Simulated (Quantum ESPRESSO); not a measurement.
**Several settings converged on KNbO₃ (P4mm, 5 atoms in the cell)**

```yaml
crystal:
  lattice:
    - [3.99990, 0.00000, 0.00000]
    - [0.00000, 3.99990, 0.00000]
    - [0.00000, 0.00000, 3.99990]
  atoms:
    - { symbol: K, position: [0.00000, 0.00000, 0.01250] }
    - { symbol: Nb, position: [0.50000, 0.50000, 0.50000] }
    - { symbol: O, position: [0.50000, 0.00000, 0.50000] }
    - { symbol: O, position: [0.00000, 0.50000, 0.50000] }
    - { symbol: O, position: [0.50000, 0.50000, 0.00000] }
```

Base method: PBEsol, GBRV 1.5 ultrasoft (PBESOL) pseudopotentials (plane waves; Quantum ESPRESSO).

Base settings: ecutwfc = 40 Ry; ecutrho = 320 Ry; occupations = smearing; smearing = fermi-dirac; degauss = 0.000734986 Ry; potentials = {K: k_pbesol_v1.4.uspp.F.UPF, Nb: nb_pbesol_v1.uspp.F.UPF, O: o_pbesol_v1.2.uspp.F.UPF}; K_POINTS = automatic 2 2 2 0 0 0; conv_thr = 1e-11 Ry.

The count of work is k-points × plane waves × bands × iterations; it is no time. Core times come from one kind of shared machine, to one figure; runs under 30 s give none.

**The cutoff for other potential files**

Level: DFT, PBEsol, plane waves, PSlibrary PAW (PBE) pseudopotentials.

In this ladder: pseudopotentials = {K: K.pbe-spn-kjpaw_psl.1.0.0.UPF, Nb: Nb.pbe-spn-kjpaw_psl.1.0.0.UPF, O: O.pbe-n-kjpaw_psl.0.1.UPF}; input_dft = pbesol. Moved along: ecutrho.

The second cell is the first with its lattice scaled by 0.98.

The mesh stays at the base's, so the ladder's end is converged at best in this setting alone.

Only quantities that move along the ladder and can be compared are tabulated; the gap is left out on so coarse a mesh.

| ecutwfc | free energy less the last step's (meV/atom) | energy of the compressed cell less the first (meV/atom) | pressure (GPa) | largest difference of a force vector from the last step's (eV/Å) | count of work / last | core time / last (rough) |
|---|---|---|---|---|---|---|
| 25 Ry | 2375.08 | -99.20 | -111.45 | 0.063 | 0.11 | – |
| 30 Ry | 606.78 | 44.53 | -38.62 | 0.007 | 0.13 | 0.4 |
| 38 Ry | 79.70 | 26.97 | -5.35 | 0.001 | 0.21 | – |
| 47 Ry | 26.12 | 31.81 | 0.14 | 0.001 | 0.26 | 0.6 |
| 55 Ry | 18.59 | 31.95 | 0.05 | 0.001 | 0.36 | 0.4 |
| 66 Ry | 7.74 | 31.85 | 0.13 | 0.000 | 0.47 | 0.9 |
| 82 Ry | 2.22 | 31.73 | 0.46 | 0.000 | 0.60 | 0.7 |
| 110 Ry | 0.00 | 31.69 | 0.47 | 0.000 | 1.0 | 1 |

Coarsest ecutwfc that holds the energy of the compressed cell less the first within 0.2 meV/atom of the last step, with all finer ones: 66 Ry; the step before is off by 0.26 meV/atom.

Coarsest ecutwfc that holds the forces within 0.005 eV/Å of the last step, with all finer ones: 38 Ry, at 0.21 of the last step's count of work; the step before is off by 0.007 eV/Å.

Coarsest ecutwfc that holds the free energy within 5 meV/atom of the last step, with all finer ones: 82 Ry; the step before is off by 7.7 meV/atom.

At the lowest cutoff the pressure lies 112 GPa under the last step's, the usual sign of Pulay stress in an incomplete plane-wave basis.

**The density cutoff**

The second cell is the first with its lattice scaled by 0.98.

The mesh stays at the base's, so the ladder's end is converged at best in this setting alone.

Only quantities that move along the ladder and can be compared are tabulated; the gap is left out on so coarse a mesh.

| ecutrho | free energy less the last step's (meV/atom) | energy of the compressed cell less the first (meV/atom) | pressure (GPa) |
|---|---|---|---|
| 80 Ry | -40.70 | 29.23 | 3.45 |
| 120 Ry | -2.83 | 30.09 | -0.56 |
| 160 Ry | -1.69 | 30.04 | -0.36 |
| 200 Ry | -0.38 | 29.81 | -0.55 |
| 240 Ry | -0.42 | 29.79 | -0.48 |
| 320 Ry | -0.06 | 29.80 | -0.53 |
| 400 Ry | 0.01 | 29.79 | -0.52 |
| 480 Ry | -0.03 | 29.80 | -0.52 |
| 640 Ry | 0.00 | 29.79 | -0.52 |

Coarsest ecutrho that holds the pressure within 0.1 GPa of the last step, with all finer ones: 200 Ry; the step before is off by 0.16 GPa.

Coarsest ecutrho that holds the free energy within 2 meV/atom of the last step, with all finer ones: 160 Ry; the step before is off by 2.8 meV/atom.

Coarsest ecutrho that holds the energy of the compressed cell less the first within 0.5 meV/atom of the last step, with all finer ones: 120 Ry; the step before is off by 0.56 meV/atom.

The energy difference between the two cells stays within 1 meV/atom of the last step's from 80 Ry on, the total only from 200 Ry on: much of the error is common to both cells and cancels.

**The relaxed cell against the cutoff**

On KNbO3 (Pm-3m, 5 atoms in the cell): atoms on their sites.

In this ladder: calculation = vc-relax; tprnfor = default; tstress = default. Moved along: ecutrho.

The mesh stays at the base's, so the ladder's end is converged at best in this setting alone.

Only quantities that move along the ladder and can be compared are tabulated; the gap is left out on so coarse a mesh.

| ecutwfc | relaxed volume (Å³/atom) | relaxation steps | core time / last (rough) |
|---|---|---|---|
| 20 Ry | 10.481 | 5 | 0.3 |
| 24 Ry | 11.409 | 4 | 0.7 |
| 28 Ry | 12.095 | 3 | 0.4 |
| 34 Ry | 12.600 | 2 | 0.6 |
| 40 Ry | 12.762 | 1 | 0.3 |
| 48 Ry | 12.787 | 1 | 0.7 |
| 60 Ry | 12.799 | 0 | 0.9 |
| 80 Ry | 12.799 | 0 | 1 |

Coarsest ecutwfc that holds the relaxed volume within 0.026 Å³/atom of the last step, with all finer ones: 48 Ry; the step before is off by 0.037 Å³/atom.

At 60 and 80 Ry no step was taken: the starting cell already met the relaxation's thresholds, so both rows give its volume, and their exact agreement doesn't show convergence to the last digit.

At the lowest cutoff the cell relaxes to a volume 18 % smaller than at the highest.

On the base run: the starting cell has typed, rounded lattice constants, without a prior relaxation at this level. Its lattice was rescaled by up to half a per cent. One atom was moved a little off its site on purpose. The mesh is very coarse (it stands for a supercell whose shortest vector is 8 Å): a converged loop gives no converged values here.
